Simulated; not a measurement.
Start from Pb in the fcc (Cu type) structure (space group Fm-3m, No. 225; relaxed with 0.1 eV smearing).

```xyz
1
Lattice="0.0000 2.5200 2.5200 2.5200 0.0000 2.5200 2.5200 2.5200 0.0000" Properties=species:S:1:pos:R:3 pbc="T T T"
Pb     0.0000     0.0000     0.0000
```

Cartesian axes are those of the cell as printed.

Method: PBE (plane waves to 420 eV, PAW, no spin-orbit coupling).

Strains are applied to the cell and any free atomic positions relax; under biaxial strain the out-of-plane vector relaxes too.

One change was made to it. Results:

```json
[
 {"quantity": "pressure (mean of the normal stresses, compression positive)", "base": "0.0 GPa", "after": "0.6 GPa"},
 {"quantity": "energy relative to the base (free energy F)", "base": "0 meV/atom", "after": "+4.0 meV/atom"}
]
```

Problem. Name the change that was made.
A) biaxial strain −1.50 %, plane normal [001], relaxed out of plane
B) biaxial strain +1.00 %, plane normal [001], relaxed out of plane
C) biaxial strain −3.00 %, plane normal [001], relaxed out of plane
D) biaxial strain −2.00 %, plane normal [001], relaxed out of plane
E) biaxial strain −2.50 %, plane normal [001], relaxed out of plane

Solution. E, biaxial strain −2.50 %, plane normal [001], relaxed out of plane. For comparison, the energy relative to the base in the other runs: biaxial strain −2.00 %, plane normal [001], relaxed out of plane gives +2.5 meV/atom; biaxial strain −1.50 %, plane normal [001], relaxed out of plane gives +1.4 meV/atom; biaxial strain +1.00 %, plane normal [001], relaxed out of plane gives +0.6 meV/atom; biaxial strain −3.00 %, plane normal [001], relaxed out of plane gives +5.9 meV/atom.

Whether these cells are dynamically stable was not tested.

The program is an electronic-structure code.
